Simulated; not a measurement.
A self-consistent single point of CaMg3 (P-6m2, 4 atoms in the cell) with the unnamed code.

Level of theory: LDA (PW92), PAW files made with PBE (plane waves; the unnamed code).

```xyz
4
Lattice="3.4091 0.0000 0.0000 -1.7045 2.9523 0.0000 0.0000 0.0000 10.8807" Properties=species:S:1:pos:R:3 pbc="T T T"
Ca     0.0000     0.0000     5.4403
Mg     0.0000     0.0000     0.0000
Mg     1.7045     0.9841     8.3188
Mg     1.7045     0.9841     2.5619
```

Reference input (self-consistent single point, DFT, PBEsol, plane waves, PAW files made with PBE): basis.ecutwfc = 420 eV; kpoints.mp_grid.grid = 9 9 3; hamiltonian.xc = pbesol; hamiltonian.pseudopotentials = {kind: paw} (the program's default PAW files); scf.occupations.method = gaussian; scf.occupations.width = 0.1 eV. This run's input differs from it in these lines:

Unnamed-code input:
```diff
@@ -16,3 +16,3 @@
 hamiltonian:
-  xc: pbesol
+  xc: lda
   pseudopotentials: { paw: { folder: ./paw }, kind: paw }
```

Log, with long lists cut:

```
SCF iter   1: F=—  HF=-7481.385466 eV  |F-HF|=—  |Δ(HF+E_count)|=         —  Δρ=6.29e-2  dr2=7.00e1  ethr=3.10e-3  ⟨swp⟩=7.9  Hψ=3286  notcnv=0
all-band conjugate gradients solve this SCF's bands
preconditioner: auto → Kerker (q_TF=auto, 2.307 Å⁻¹)
SCF iter   2: F=—  HF=-7477.836652 eV  |F-HF|=—  |Δ(HF+E_count)|=    3.55e0  Δρ=2.11e-2  dr2=8.97e0  ethr=3.10e-3  ⟨swp⟩=3.1  Hψ=1095  notcnv=0
   [... lines left out ...]
SCF iter   6: F=—  HF=-7477.106937 eV  |F-HF|=—  |Δ(HF+E_count)|=   3.08e-4  Δρ=1.93e-4  dr2=3.30e-4  ethr=9.38e-6  ⟨swp⟩=1.2  Hψ=581  notcnv=0
SCF iter   7: F=—  HF=-7477.106907 eV  |F-HF|=—  |Δ(HF+E_count)|=   2.97e-5  Δρ=6.70e-5  dr2=2.05e-5  ethr=8.26e-7  ⟨swp⟩=1.7  Hψ=619  notcnv=0
SCF iter   8: F=—  HF=-7477.106905 eV  |F-HF|=—  |Δ(HF+E_count)|=   2.47e-6  Δρ=2.16e-5  dr2=1.86e-6  ethr=5.14e-8  ⟨swp⟩=2.0  Hψ=856  notcnv=0
SCF iter   9: F=-7477.106905 eV  HF=-7477.106905 eV  |F-HF|=1.21e-8  |Δ(HF+E_count)|=   2.35e-7  Δρ=2.97e-6  dr2=1.87e-8  ethr=2.50e-10  ⟨swp⟩=5.3  Hψ=2601  notcnv=0
SCF 1 converged in 9 iterations: F = -7477.106905 eV  dr2 = 1.87e-8
Free energy (F): -7477.106905 eV
Internal energy: -7477.088746 eV  (E = F + TS)
E sigma→0 (E₀):  -7477.097826 eV
Entropy (-TS):   -0.018158 eV (-4.540 meV/atom)
Fermi energy:    5.133213 eV
--- Forces (eV/Å), atoms counted from 1 ---
  atom   1  Ca     0.00000000     0.00000000     0.00000000
  atom   2  Mg     0.00000000     0.00000000     0.00000000
  atom   3  Mg     0.00000000     0.00000000    -0.01292697
  atom   4  Mg     0.00000000     0.00000000     0.01292697
--- Stress (GPa, compression-positive) ---
       -1.281941       0.000000       0.000000
        0.000000      -1.281941       0.000000
        0.000000       0.000000      -2.687297
  P = ⅓ Tr σ = -1.7504 GPa (-17.504 kbar)
  The stress holds the Pulay correction. Without it, at fixed plane waves, as pw.x and ABINIT print it: P = -1.7560 GPa
```

The run converged in 9 iterations. Against the reference run the pressure goes from -0.53 to -1.75 GPa and the largest force goes from 0.004 to 0.013 eV/Å.

The starting cell comes from a database of computed structures (which also holds hypothetical and non-ambient phases and stackings), without a prior relaxation at this level. The unnamed code's pressure includes its estimate of the finite-basis (Pulay) stress.
